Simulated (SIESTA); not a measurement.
SIESTA run on Te₂Mo₃WS₆ (P3m1, 12 atoms in the cell): self-consistent single point.

Level of theory: LDA PW92+U, numerical atomic orbitals DZP, PseudoDojo LDA standard norm-conserving potentials (rewritten from UPF to PSML) (SIESTA).

```
CELL_PARAMETERS angstrom
      3.35617     0.00000     0.00000
     -1.67809     2.90653     0.00000
      0.00000     0.00000    38.99787
ATOMIC_POSITIONS crystal
  Te 0.00000 0.00000 0.41887
  Te 0.00000 0.00000 0.52060
  Mo 0.66667 0.33333 0.09384
  Mo 0.00000 0.00000 0.28137
  Mo 0.00000 0.00000 0.65800
  W  0.66667 0.33333 0.46974
  S  0.66667 0.33333 0.32172
  S  0.66667 0.33333 0.69842
  S  0.00000 0.00000 0.05340
  S  0.00000 0.00000 0.13425
  S  0.66667 0.33333 0.24098
  S  0.66667 0.33333 0.61756
```

Reference input (self-consistent single point, DFT, LDA PW92, numerical atomic orbitals DZP, PseudoDojo LDA standard norm-conserving potentials (rewritten from UPF to PSML)): XC.functional = LDA; XC.authors = PW92; potentials = PseudoDojo LDA standard; PAO.BasisSize = DZP; PAO.EnergyShift = 0.005 Ry; MeshCutoff = 300 Ry; kgrid.MonkhorstPack = 5 5 1; OccupationFunction = FD; ElectronicTemperature = 100 meV; MaxSCFIterations = 150; SCF.Mixer.Method = Pulay; SCF.Mixer.Weight = 0.25. This run's input differs from it in these lines:

```diff
@@ -46,2 +46,11 @@
 ElectronicTemperature        100.0 meV
+DFTU.ProjectorGenerationMethod 2
+DFTU.CutoffNorm              0.9
+DFTU.FirstIteration          true
+%block DFTU.proj
+  W 1
+  n=5 2
+  5.00 0.00
+  0.00 0.00
+%endblock DFTU.proj
```

The program printed (abridged):

```
        iscf     Eharris(eV)        E_KS(eV)     FreeEng(eV)     dDmax    Ef(eV) dHmax(eV)
   scf:    1   -15153.772721   -15257.317249   -15257.323613  1.785809 -2.975057 22.723815
   scf:    2   -15038.041985   -15228.587949   -15228.757894  0.758558 -5.168850 64.224433
   scf:    3   -15283.785551   -15285.965537   -15286.057319  0.420905 -5.342236 22.228311
   scf:    4   -15241.718788   -15282.994713   -15283.131085  0.331946 -4.746767 39.875427
   scf:    5   -15301.183568   -15301.020356   -15301.030918  0.308322 -4.470051  3.974615
   scf:    6   -15301.742815   -15301.477397   -15301.495491  0.053326 -4.456015  2.675766
   [... lines left out ...]
hubbard_term: recalculating local occupations   17
hubbard_term: maximum change in local occup.    0.000711
   scf:   28   -15301.753111   -15301.753103   -15301.801652  0.000072 -4.470851  0.001090
hubbard_term: recalculating local occupations   18
hubbard_term: maximum change in local occup.    0.000753
   scf:   29   -15301.753165   -15301.753166   -15301.801717  0.000091 -4.470809  0.001098
hubbard_term: recalculating local occupations   19
hubbard_term: maximum change in local occup.    0.000742
   scf:   30   -15301.753092   -15301.753090   -15301.801639  0.000024 -4.470838  0.000663
SCF Convergence by DM+H criterion
max |DM_out - DM_in|         :     0.0000236037
max |H_out - H_in|      (eV) :     0.0006625488
DFT+U population converged by dTol_pop criteria:
max |pop(DFT+U)_i - pop(DFT+U)_j|:     0.0007421409
SCF cycle converged after 30 iterations

Using DM_out to compute the final energy and forces
hubbard_term: recalculating local occupations   20
hubbard_term: maximum change in local occup.    0.000742
hubbard_term: recalculating Hamiltonian and forces

siesta: E_KS(eV) =           -15301.7529

siesta: E_KS - E_eggbox =    -15301.7529

siesta: Atomic forces (eV/Ang):
     1    0.000009   -0.000005    1.007943
     2    0.000009   -0.000005   -1.003052
     3   -0.000020    0.000012    0.002012
     4    0.000024   -0.000013   -0.008438
     5    0.000024   -0.000013   -0.027226
   [... lines left out ...]
siesta: FreeEng =    -15301.801492
   [... lines left out ...]

siesta: Cell volume =        380.416533 Ang**3

siesta: Pressure (static):
siesta:                Solid            Molecule  Units
siesta:          -0.00057375         -0.00038650  Ry/Bohr**3
siesta:          -0.05267918         -0.03548668  eV/Ang**3
siesta:         -84.40135735        -56.85593213  kBar

siesta: Electric dipole (a.u.)  =    0.000000    0.000000    0.058490
siesta: Electric dipole (Debye) =    0.000000    0.000000    0.148666
```

The run converged in 30 iterations. Against the reference run the pressure moves little (-8.53 to -8.44 GPa), the largest force stays at 1.394 eV/Å and the gap on the mesh moves little (0.496 to 0.500 eV).

The starting cell comes from a database of computed structures (which also holds hypothetical and non-ambient phases and stackings), without a prior relaxation at this level. Its lattice was rescaled by a random factor within 2.5 % of one. Spin-orbit coupling is off. Spin polarisation is off. The U value is a test value, and with U on an open shell several self-consistent states can exist. Values carry the incompleteness of an atom-centred basis. The cell holds a stack of four layers (three MoS₂, one WTe₂) with vacuum above it, so the pressure is averaged over the vacuum too and isn't that of a bulk crystal; its negative sign shows that the layers are stretched at this level. The 5 × 5 × 1 mesh misses the K point, where band edges of such layers often lie, so the true gap can be smaller than the one on the mesh. Forces in this geometry exceed 1 eV/Å.

Cost on one core of a shared machine: roughly 2 min.
